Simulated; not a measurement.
Surface: Si(100) 2x1 dimer surface, one row of 4 dimers, 5 layers, bottom layer H-capped and fixed, every top atom capped by H; cell 7.7 x 15.3 Å; two neighbouring H replaced by NH2; about 5 Å thick over the host's atoms, 24 atoms held; the lower dihydride is canted and the layers over it are shifted sideways by a few tenths of an Å, alike in all states. Calculation: PBE-D3(BJ) (plane waves to 420 eV, PAW). k mesh 2 x 1 x 1. The slab states were run without spin polarisation. No Hubbard U. A thicker slab, a larger cell or a denser mesh can move such energies by a tenth of an eV or more. Each barrier is the saddle point's height over the relaxed start (climbing-image NEB, finished by a saddle search where needed); no vibrational corrections are included. The program's default check of the saddle order raised no doubt, which doesn't prove first order. The ends were relaxed from one prepared geometry each.

Structure at the top of the path for: the surface fragment of DMZ exchanges a second ligand with a neighbouring N-H group, starting from the surface left by an earlier step (DMZ exchanges a ligand with a surface N-H group and alkane forms), after CH4 has left.

```xyz
72
Lattice="7.6672 0.0000 0.0000 0.0000 15.3343 0.0000 0.0000 0.0000 27.5000" Properties=species:S:1:pos:R:3 pbc="T T T"
Si     1.6765     0.6483     7.6021
Si     1.6733     4.4992     7.5888
Si     4.0804     0.6460     7.6033
Si     4.0773     4.5012     7.5831
Si     1.0598     2.5676     6.3888
Si     1.0513     6.4193     6.3767
Si     4.6913     2.5663     6.3895
Si     4.6764     6.4218     6.3654
Si     2.8757     2.4718     4.9055
Si     2.8645     6.3051     4.8958
Si     6.7089     2.5429     5.1359
Si     6.7001     6.3700     5.1312
Si     2.8764     0.5422     3.5846
Si     2.8733     4.3737     3.5825
Si     6.7091     0.6283     3.7387
Si     6.7092     4.4598     3.7352
Si     0.9584     0.9584     2.3772
Si     0.9584     4.7920     2.3772
Si     4.7920     0.9584     2.3772
Si     4.7920     4.7920     2.3772
H      0.8381     0.3886     1.0000
H      0.9544     2.4446     2.1757
H      0.8380     4.2223     1.0000
H      0.9541     6.2783     2.1764
H      4.9120     0.3885     1.0001
H      4.7962     2.4446     2.1760
H      4.9121     4.2222     1.0000
H      4.7968     6.2783     2.1766
H      4.6161     0.6266     9.0073
H      1.1379     0.6207     9.0049
H      1.1472     4.4826     8.9997
H      4.6060     4.4954     8.9931
Si     1.6518     8.3152     7.6523
Si     1.6901    12.1566     7.5869
Si     4.0914     8.3068     7.6725
Si     4.0904    12.1424     7.5965
Si     1.0535    10.2219     6.4024
Si     1.0685    14.0694     6.3739
Si     4.6978    10.2055     6.4056
Si     4.6975    14.0627     6.3832
Si     2.8765    10.1187     4.9227
Si     2.8841    13.9703     4.8975
Si     6.7078    10.2070     5.1381
Si     6.7133    14.0418     5.1315
Si     2.8740     8.2060     3.5811
Si     2.8760    12.0302     3.5924
Si     6.7094     8.2917     3.7388
Si     6.7086    12.1257     3.7381
Si     0.9584     8.6256     2.3772
Si     0.9584    12.4591     2.3772
Si     4.7920     8.6256     2.3772
Si     4.7920    12.4591     2.3772
H      0.8381     8.0558     1.0000
H      0.9544    10.1118     2.1757
H      0.8380    11.8894     1.0000
H      0.9541    13.9454     2.1764
H      4.9120     8.0557     1.0001
H      4.7962    10.1118     2.1760
H      4.9121    11.8894     1.0000
H      4.7968    13.9454     2.1766
H      1.1743    12.1867     8.9935
H      4.6149    12.1423     9.0056
N      4.7730     8.3469     9.2678
H      4.4715     7.5711     9.8618
N      0.8821     8.3411     9.2449
H      0.5435     9.4353     9.9573
H      1.1973     7.5783     9.8538
Zn     6.5726     8.7624     9.4953
C      7.4150    10.4163    10.6559
H      8.3850    10.8651    10.9204
H      6.8460    11.2067    10.1450
H      6.9142    10.1698    11.6039
```

The forward barrier is 1.43 eV and the backward barrier is 1.53 eV. The path length is 6.08 Å, the band iterations is 14 and the movable images is 5. The barrier without the D3 term at these geometries comes out as 1.47 eV. The cost of this run comes out as around 110 core-minutes (rough).

Here DMZ is dimethylzinc.
